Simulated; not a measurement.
**TlBr, response to strain**

The parent structure is TlBr in the rock salt structure (space group Fm-3m, No. 225; a = 6.560 Å; a cell from a computed database, its experimental status unchecked). Axes: x, y, z lie along the cube axes.

Strains are applied to the cell and any free atomic positions relax; under biaxial strain the out-of-plane vector relaxes too.

The values are results of PBEsol, no spin-orbit coupling, earlier PAW set, not measurements.

Task: Only one of these has a direct gap. Which?
A. biaxial strain −0.56 %, plane normal [110], relaxed out of plane
B. uniaxial strain ε_yy = −4.25 %
C. biaxial strain −0.44 %, plane normal [110], relaxed out of plane

Result: B, uniaxial strain ε_yy = −4.25 %. Computed: biaxial strain −0.56 %, plane normal [110], relaxed out of plane: indirect, S → R; uniaxial strain ε_yy = −4.25 %: direct at N; biaxial strain −0.44 %, plane normal [110], relaxed out of plane: indirect, S → R

Spin-orbit coupling, missing from the scalar runs, can matter with Tl. Stability against distortions was not tested. This is not the structure that TlBr has at room temperature and ambient pressure. k-point labels follow each cell's own Brillouin zone.
